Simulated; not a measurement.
The parent structure is BeSe in the zinc blende structure (space group F-43m, No. 216; a = 5.129 Å).

The other end (x = 1) is BeS in the zinc blende structure (space group F-43m, No. 216): 14.15 Å³/atom, gap 2.91 eV.

Level of theory: PBEsol, scalar-relativistic without spin-orbit coupling.

For the base:

The shortest interatomic distance is 2.221 Å.

Now apply this change: a fraction x = 0.667 of the Se sites is given to S, ordered in a cell of 6 atoms (starting symmetry Imm2) and fully relaxed.

Tabulated Pauling electronegativity and covalent radius: Se 2.55, 1.20 Å; S 2.58, 1.05 Å.

Starting cell:

```yaml
crystal:
  lattice:
    - [0.00000, -2.46937, -2.46937]
    - [-4.93873, 0.00000, 0.00000]
    - [2.46937, 4.93873, -2.46937]
  atoms:
    - { symbol: S, position: [0.50000, 0.25000, 0.00000] }
    - { symbol: Se, position: [0.83333, 0.58333, 0.66667] }
    - { symbol: S, position: [0.16667, 0.91667, 0.33333] }
    - { symbol: Be, position: [0.00000, 0.00000, 0.00000] }
    - { symbol: Be, position: [0.33333, 0.33333, 0.66667] }
    - { symbol: Be, position: [0.66667, 0.66667, 0.33333] }
```

How does this affect the gap character?

The gap character (in this cell's own zone, which can be folded) is indirect, Γ → X.

What does the calculation give for the shortest interatomic distance after the change?

The shortest interatomic distance falls by 0.125 Å (2.221 Å → 2.096 Å).

These are small ordered cells, not random alloys; other orderings at the same x differ. Stability against distortions was not tested. k-point labels follow each cell's own Brillouin zone.
